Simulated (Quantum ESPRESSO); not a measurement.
A working Quantum ESPRESSO input for Mg7Zr (P-6m2, 8 atoms in the cell) (DFT, PBEsol, plane waves, SSSP 1.1.2 efficiency (PBE) pseudopotentials):

```fortran
&CONTROL
  calculation = 'scf',
  prefix = 'run',
  outdir = './out',
  pseudo_dir = './',
  tprnfor = .true.,
  tstress = .true.,
/
&SYSTEM
  ibrav = 0,
  nat = 8,
  ntyp = 2,
  ecutwfc = 40,
  ecutrho = 320,
  occupations = 'smearing',
  smearing = 'fermi-dirac',
  degauss = 0.0073499,
  input_dft = 'pbesol',
/
&ELECTRONS
  conv_thr = 1.0d-10,
/
ATOMIC_SPECIES
Mg    24.3050  Mg.pbe-n-kjpaw_psl.0.3.0.UPF
Zr    91.2240  Zr_pbe_v1.uspp.F.UPF
CELL_PARAMETERS {angstrom}
   6.431820281     0.000000000     0.000000000
  -3.215910141     5.570119756     0.000000000
   0.000000000     0.000000000     5.063460000
ATOMIC_POSITIONS {angstrom}
Mg    0.000000000    5.557252780    2.531730000
Mg    1.596811942    2.791493367    2.531730000
Mg   -1.596811942    2.791493367    2.531730000
Mg   -1.632524624    4.655951702    0.000000000
Mg    1.632524624    4.655951702    0.000000000
Mg    0.000000000    1.828336109    0.000000000
Mg    3.215910141    1.856706585    0.000000000
Zr    0.000000000    0.000000000    2.531730000
K_POINTS {automatic}
3 3 4  0 0 0
```

The run converged in 17 iterations: free energy E − TS -4465.8358 eV; Fermi level (on the code's own zero) 4.91 eV; pressure -0.94 GPa; largest force (vector length) 0.101 eV/Å. Each of these slips is then made, one at a time:

(1)
```diff
-  ecutwfc = 40,
+  ecutwf = 40,
```

(2)
```diff
+  nbnd = 11,
```

(3)
the Zr atom entered a second time, slightly displaced from the first (fractional coordinates 0.00254, 0.00793, 0.49575 against 0, 0, 0.5), with `nat` raised to 9

**Question.** What happens in each case?

**Answer.** 
(1) A keyword that the program does not know. The program stopped before any SCF iteration.
```
Error in routine  read_namelists (1):
bad line in namelist &system: "  ecutwf = 40," (error could be in the previous line)
```

(2) Too few bands. The program stopped before any SCF iteration.
```
Error in routine setup (1):
too few bands
```

(3) Two Zr atoms almost on top of each other. The program stopped with an error at about iteration 1.
```
Error in routine cdiaghg (76):
S matrix not positive definite
```

The starting cell comes from a database of computed structures (which also holds hypothetical and non-ambient phases and stackings), without a prior relaxation at this level.

Left out of this page: 3 runs of the series outside the window shown, repeating another row's setting, or not comparable.
